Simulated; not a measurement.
Start of a relaxation of Pt-slab on Ru-slab (a run towards one local minimum of the spacing) (facing atoms over hollows or bridges; layers strained to one cell):

```xyz
8
Lattice="2.6675 0.0000 0.0000 -1.3338 2.3101 0.0000 0.0000 0.0000 33.4620" Properties=species:S:1:pos:R:3 pbc="T T T"
Ru     0.0000     1.5401     9.0000
Ru     1.3338     0.7701    11.1350
Ru     0.0000     1.5401    13.2700
Ru     1.3338     0.7701    15.4050
Pt     0.0000     0.0000    17.6550
Pt     0.0000     1.5401    19.9240
Pt     1.3338     0.7701    22.1930
Pt     0.0000     0.0000    24.4620
```

Level of theory: PBE+D3(BJ) (plane waves to 420 eV, PAW). Spin–orbit coupling is left out; the runs are not spin-polarised. Its k-point mesh 18×18×1, Fermi–Dirac width 0.05 eV. A dipole correction is on.

Held fixed: the whole cell; x and y of atoms 7, 8 are held; free forces relaxed under 0.012 eV/Å.

Q: What does it relax into, and how much energy is released?

A: The energy falls by 0.185 eV, and the end has space group P3m1, which the start had and the run cannot lower; the largest move of an atom within the cell is 0.295 Å (Pt8).

```xyz
8
Lattice="2.6675 0.0000 0.0000 -1.3338 2.3101 0.0000 0.0000 0.0000 33.4620" Properties=species:S:1:pos:R:3 pbc="T T T"
Ru     0.0000     1.5401     8.9280
Ru     1.3338     0.7700    11.0201
Ru     0.0000     1.5401    13.1714
Ru     1.3338     0.7700    15.2856
Pt     0.0000     0.0000    17.5658
Pt     0.0000     1.5401    19.9641
Pt     1.3338     0.7700    22.3519
Pt     0.0000     0.0000    24.7571
```
